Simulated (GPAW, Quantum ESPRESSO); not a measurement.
A Quantum ESPRESSO input for a self-consistent single point of MoSi2 (P1, 3 atoms in the cell) (DFT, PBE, plane waves, GBRV 1.5 ultrasoft (PBE) pseudopotentials):

```fortran
&CONTROL
    calculation = 'scf',
    prefix = 'run',
    outdir = './work',
    pseudo_dir = './',
    tprnfor = .true.,
    tstress = .true.,
/
&SYSTEM
    ibrav = 0,
    nat = 3,
    ntyp = 2,
    ecutwfc = 40,
    ecutrho = 320,
    occupations = 'smearing',
    smearing = 'fd',
    degauss = 0.0073499,
/
&ELECTRONS
    conv_thr = 1.0e-11,
/
ATOMIC_SPECIES
Si    28.0850  si_pbe_v1.uspp.F.UPF
Mo    95.9500  mo_pbe_v1.uspp.F.UPF
CELL_PARAMETERS {bohr}
  -2.9723502214     2.9723502214     7.2688315384
   2.9723502214    -2.9723502214     7.2688315384
   2.9723502214     2.9723502214    -7.2688315384
ATOMIC_POSITIONS {crystal}
Si    0.6549790000    0.6721850000    0.0056340000
Si    0.3435790000    0.3484550000    0.0283120000
Mo    0.0014420000   -0.0206400000   -0.0339460000
K_POINTS {automatic}
5 5 7  0 0 0
```

**Question.** Write the same calculation as an input for GPAW.

**Answer.** This is the input that was run; spellings and numerical settings could be chosen otherwise.

```python
from ase import Atoms
from ase.units import GPa
from gpaw import GPAW, PW, FermiDirac

atoms = Atoms(['Si', 'Si', 'Mo'],
              cell=[[-1.572900, 1.572900, 3.846500],
                    [1.572900, -1.572900, 3.846500],
                    [1.572900, 1.572900, -3.846500]],
              scaled_positions=[[0.654979, 0.672185, 0.005634],
                                [0.343579, 0.348455, 0.028312],
                                [0.001442, -0.020640, -0.033946]],
              pbc=True)

calc = GPAW(mode=PW(550),
            xc='PBE',
            kpts=(5, 5, 7),
            occupations=FermiDirac(0.1),
            nbands=-11,
            convergence={'density': 1e-05, 'energy': 1e-05},
            symmetry={'symmorphic': False, 'tolerance': 0.0005},
            maxiter=150,
            txt='-')

atoms.calc = calc

energy = atoms.get_potential_energy()
print('Energy (eV):', round(energy, 6))
forces = atoms.get_forces()
print('Forces (eV/Ang):')
print(forces.round(5))
stress = atoms.get_stress()
print('Stress (GPa, Voigt):', (stress / GPa).round(4))
```

Basis, cutoffs, solver keys and any potentials are the target program's own. This input uses DFT PBE, plane waves, GPAW PAW datasets PBE (gpaw-data 1.0.1).

The starting cell has typed, rounded lattice constants, without a prior relaxation at this level. Its atoms were displaced at random from the sites of space group no. 139. For this run, on top of that: lattice scaled by 0.98.
